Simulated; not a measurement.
Band structure of a (001) slab of Sr (cut from a parent of space group no. 225; 2 atoms in the cell).

```yaml
crystal:
  lattice:
    - [4.36696, 0.00000, 0.00000]
    - [-4.36696, 4.36696, 0.00000]
    - [0.00000, 0.00000, 15.03360]
  atoms:
    - { symbol: Sr, position: [0.00000, 0.00000, 0.60089] }
    - { symbol: Sr, position: [0.00000, 0.50000, 0.39911] }
```

Level of theory: PBE, PAW files (plane waves).

Settings: kpoints.mp_grid.grid = 7 7 1; hamiltonian.xc = pbe; hamiltonian.pseudopotentials = {kind: paw} (the program's default PAW files); scf.occupations.method = methfessel_paxton; scf.occupations.width = 0.05 eV; kpoints.band_path.path = [[0.5, 0.0, 0.0], [0.0, 0.0, 0.0], [0.0, 0.5, 0.0], [0.5, 0.0, 0.0]]; kpoints.band_path.npoints = 10.

The starting cell comes from a database of computed structures (which also holds hypothetical and non-ambient phases and stackings), without a prior relaxation at this level. The slab is cut from that crystal, and its faces are unrelaxed. Its lattice was rescaled in the plane by a random factor within 2.5 % of one.

Levels in eV from the Fermi level, bands 7 to 13:
| point | 7 | 8 | 9 | 10 | 11 | 12 | 13 |
|---|---|---|---|---|---|---|---|
| M | -19.06 | -19.06 | -0.15 | -0.15 | 0.47 | 0.47 | 1.66 |
| Γ | -19.00 | -19.00 | -3.03 | -1.61 | 0.27 | 0.57 | 0.66 |
| X | -19.00 | -19.00 | -1.05 | -1.05 | 0.30 | 0.30 | 1.21 |

Keys are those of the program.
